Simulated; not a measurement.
The reference is GeSe in the GeS type structure (space group Pnma, No. 62; a = 10.9616 Å, b = 3.8761 Å, c = 4.4314 Å; layered, stacked along the Cartesian x axis).

Modification: a free-standing slab of 1 layer (4 atoms, 4 a layer) is cut normal to the stacking axis, with 15 Å of vacuum and the in-plane cell relaxed.

The values are results of PBE-D3(BJ) (PAW, no spin-orbit coupling), earlier PAW set, not measurements.

### Question
Give the band edges at the high-symmetry points of the new zone, measured from its valence-band maximum.

### Answer
| point | valence edge (eV) | conduction edge (eV) |
|---|---|---|
| Γ | -0.79 | 1.54 |
| X | -0.86 | 1.41 |
| Z | -0.47 | 1.56 |
| U | -1.89 | 3.15 |

The gap is 1.12 eV, indirect, Γ–Z (78 % along) → Γ–X (80 % along).

Stability against distortions was not tested. The program warned that a D3 coordination switch lies within reach, so dispersion energies are less smooth here. Labels are those of the standard path for the cell's own space group.
